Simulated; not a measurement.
## CdIn2Te4: energy against strain

CdIn2Te4 (I-4, 34.475 Å³/atom and stress up to 0.01 GPa in the relaxed cell, c along z) under an equal strain ε in the (001) plane with the normal axis free, as in a coherent film. PBEsol in a plane-wave DFT program (PAW, default set), 420 eV, 8×8×8 Γ-centred mesh, Fermi-Dirac smearing 0.05 eV; ions are relaxed, or left where forces stay under 0.02 eV/Å, within the symmetry of each cell.

Here s stands for strain and y for E less E0.

```csv
strain (%),E less E0 (meV/atom)
-1.50,1.72
-0.75,0.42
0.00,0.00
0.75,0.40
1.50,1.53
3.00,?
```

Fit y of the 5 rows that show it with a parabola. Least squares gives y = 0.003 - 0.0533·s + 0.7213·s². Residuals (row less fit): 0.014, -0.029, -0.003, 0.031, -0.016; standard error 0.034 (degrees of freedom: 2). The quadratic coefficient over the volume, 0.7213 meV × 10⁴ × 0.1602 / 34.475 Å³, is the biaxial elastic modulus of this plane = 33.5 ± 0.7 GPa (± standard error of the fit, which holds the terms cut off).

Q: Estimate the missing y (s = 3.00); what did the run itself give?

A: y = 0.003 - 0.0533 × 3.00 + 0.7213 × 3.00² = 6.335 meV/atom. The calculation gives 5.76 meV/atom, 0.575 meV/atom below the prediction (10.0 % of the range of y in the table). The row lies outside the fitted rows, so this is an extrapolation. From the scatter of the fitted rows alone, a prediction at this place has a standard error of 0.138 meV/atom, so the miss is 4.2 times that.

A polynomial of degree 3 through the 8 other runs of the series gives 5.70 there, so most of the miss is curvature that the fit leaves out. The start is a measured cell from the literature; how it stands against other phases or cation orders wasn't checked. Spin-orbit coupling is left out, which can shift these values for the heavy elements here. Rows are the converged runs of the series near zero and its far end; series whose fitted rows scatter by over a few per cent of the range, as at a crossing or softening among them, aren't shown in this form, nor equations of state whose B0' disagrees with the runs' pressures. Most that stay on the fit to the last digits aren't either.
